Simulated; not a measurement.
**YSi2 (model structure, started from the Al2Cu type, I4/mcm, and relaxed to the higher symmetry P4/mmm, No. 123; 6 atoms in the computed cell): properties by level of theory**

```
level (code)         equilibrium volume per atom (Å³/atom)  formation enthalpy (eV/atom)
-------------------  -------------------------------------  ----------------------------
PBE                                         21.24                        -0.365
PBEsol                                 (withheld)                    (withheld)
PBE-D3(BJ)                             (withheld)                        -0.414
```

Task: Some entries are withheld; supply them.

Result: 
- PBEsol, equilibrium volume per atom (Å³/atom): 20.59
- PBEsol, formation enthalpy (eV/atom): -0.424
- PBE-D3(BJ), equilibrium volume per atom (Å³/atom): 20.48

The program's density-functional and Hartree–Fock values are scalar-relativistic unless marked +SOC, with PAW data made under PBE.

A model structure was made by putting elements into a prototype or built by hand; it is no filed structure, need not be a known phase, and can be a saddle point held by its symmetry.
